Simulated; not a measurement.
The parent structure is a 10-atom supercell of KNbO₃ in the cubic perovskite structure (space group Pm-3m, No. 221) at its relaxed geometry.

```xyz
10
Lattice="4.0266 -4.0266 0.0000 0.0000 4.0266 -4.0266 0.0000 4.0266 4.0266" Properties=species:S:1:pos:R:3 pbc="T T T"
K      0.0000     0.0000     0.0000
K      0.0000     4.0266     0.0000
Nb     2.0133     2.0133     2.0133
Nb     2.0133     2.0133    -2.0133
O      0.0000     2.0133     2.0133
O      0.0000     2.0133    -2.0133
O      2.0133     2.0133     0.0000
O      2.0133    -2.0133     0.0000
O      2.0133     0.0000     2.0133
O      2.0133     0.0000    -2.0133
```

Computed with PBE/PAW, no spin-orbit coupling, earlier PAW set.

Base values:

```
Property    Value
--------  -------
Pressure  0.0 GPa
```

The change: a neutral Y on a Nb site, atoms relaxed at fixed cell, starting from a slightly rattled geometry.

Tabulated Pauling electronegativity and covalent radius: Nb 1.60, 1.64 Å; Y 1.22, 1.90 Å.

What happens to the largest displacement of a host atom from its site in the perfect cell and pressure?

The largest displacement of a host atom from its site in the perfect cell comes out as 0.47 Å; the pressure goes from zero to 22.6 GPa.

Other magnetic orders, which the real material may have, were not ruled out. The cell is small, so the values are those of an ordered compound at a high defect concentration; dilute-limit values will differ. The mesh was chosen for an insulator and is coarse for the gapless case. No Hubbard U is applied, and correlation can decide whether such a compound is a metal. Many cubic perovskites are stable only at high temperature; tilts and polar distortions were not tested. The defect cell is spin-polarised and ends with 2.0 μB. This is not the structure that KNbO3 has at room temperature and ambient pressure.
